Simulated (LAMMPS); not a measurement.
Impacts of C atoms on a fresh (001) slab of C (diamond structure) at 300 K, 7° from the normal (azimuth 22°), up to 40 at each energy; slab depth and time followed grow with the energy.

Computed with classical MD, pair style tersoff/zbl, file SiC.tersoff.zbl, run in LAMMPS.

| energy (eV) | mean depth of stopped ions | reflected | sputter yield | vacant sites below 4 Å |
|---|---|---|---|---|
| 20 | -0.2 ± 0.1 Å | 3 of 40 | 0 atoms/ion | 0 |
| 50 | 0.3 ± 0.2 Å | 0 of 40 | 0.03 ± 0.02 atoms/ion | 0 |
| 100 | 1.5 ± 0.2 Å | 0 of 40 | 0.03 ± 0.02 atoms/ion | 0 |
| 200 | 2.3 ± 0.3 Å | 0 of 32 | 0.19 ± 0.07 atoms/ion | 0.12 ± 0.06 |
| 500 | 7.5 ± 0.6 Å | 0 of 19 | 0.2 ± 0.1 atoms/ion | 1.6 ± 0.2 |
| 750 | 15 ± 2 Å | 0 of 12 | 0.3 ± 0.2 atoms/ion | 3.8 ± 0.4 |
| 1000 | 26 ± 3 Å | 0 of 10 | 0.2 ± 0.1 atoms/ion | 5.4 ± 0.4 |

Caution: no electronic stopping, which lengthens ranges.

Caution: depths under zero lie above the old surface, the extra atoms can include the ion, and sites are counted after a short relaxation.

Caution: the (001) face starts bulk-cut, without dimer rows.

The ± values are statistical; the model's systematic error is not in them.
